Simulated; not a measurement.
Effective masses and thermopower of CdS (F-43m)

```yaml
crystal:
  lattice:
    - [0.00000, 2.91216, 2.91216]
    - [2.91216, 0.00000, 2.91216]
    - [2.91216, 2.91216, 0.00000]
  atoms:
    - { symbol: Cd, position: [0.00000, 0.00000, 0.00000] }
    - { symbol: S, position: [0.25000, 0.25000, 0.25000] }
```

All values below come from PBEsol with spin-orbit coupling, rigid bands (plane waves, PAW). Geometry: cell and atoms relaxed with PBEsol.

- band gap: 1.00 eV
- electron conductivity mass (300 K, dilute): 0.127 mₑ
- hole conductivity mass (300 K, dilute): 0.93 mₑ
- effective density of states N_c (300 K): 1.0e18 cm⁻³
- effective density of states N_v (300 K): 5.6e19 cm⁻³
- density-of-states mass, electrons: 0.119 mₑ
- density-of-states mass, holes: 1.71 mₑ
- Seebeck coefficient, n-type 1e19 cm⁻³, 300 K: -79 μV/K
- best n-type power factor at 300 K for τ = 10 fs (best axis; densities from 1e16 to 1e21 cm⁻³ tried, whether or not they can be reached): 1.32 μW/(cm·K²) at 3e18 cm⁻³
- Seebeck coefficient, p-type 1e19 cm⁻³, 300 K: 395 μV/K
- best p-type power factor at 300 K for τ = 10 fs (best axis; densities from 1e16 to 1e21 cm⁻³ tried, whether or not they can be reached): 16.4 μW/(cm·K²) at 3e20 cm⁻³

Rigid bands; masses and Seebeck coefficients take one relaxation time τ for all states and one kind of carrier; polarons and phonon drag are left out.

CdS (F-43m) is not the form stable at room temperature and pressure; it is a metastable, high-pressure, high- or low-temperature or hypothetical form.
